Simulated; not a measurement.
Consider SnPbO₃ in the cubic perovskite structure (space group Pm-3m, No. 221).

```yaml
crystal:
  lattice:
    - [4.07229, 0.00000, 0.00000]
    - [0.00000, 4.07229, 0.00000]
    - [0.00000, 0.00000, 4.07229]
  atoms:
    - { symbol: Pb, position: [0.00000, 0.00000, 0.00000] }
    - { symbol: Sn, position: [0.50000, 0.50000, 0.50000] }
    - { symbol: O, position: [0.00000, 0.50000, 0.50000] }
    - { symbol: O, position: [0.50000, 0.50000, 0.00000] }
    - { symbol: O, position: [0.50000, 0.00000, 0.50000] }
```

Method: Kohn–Sham DFT with the PBEsol functional, run with PAW and 420 eV plane waves, without spin-orbit coupling.

For the base:

| Quantity | Result |
|---|---|
| Lattice parameter a | 4.072 Å |

One thing is altered: full substitution Pb → Ge; the structure is relaxed again.

### Question
How does this affect the lattice parameter a?

### Answer
The lattice parameter a decreases by 0.066 Å (4.072 Å → 4.006 Å).

A substituted structure can be a hypothetical phase: it was relaxed in the symmetry of its start and not tested for stability. SnPbO3 in this structure type is a model phase that may not exist.
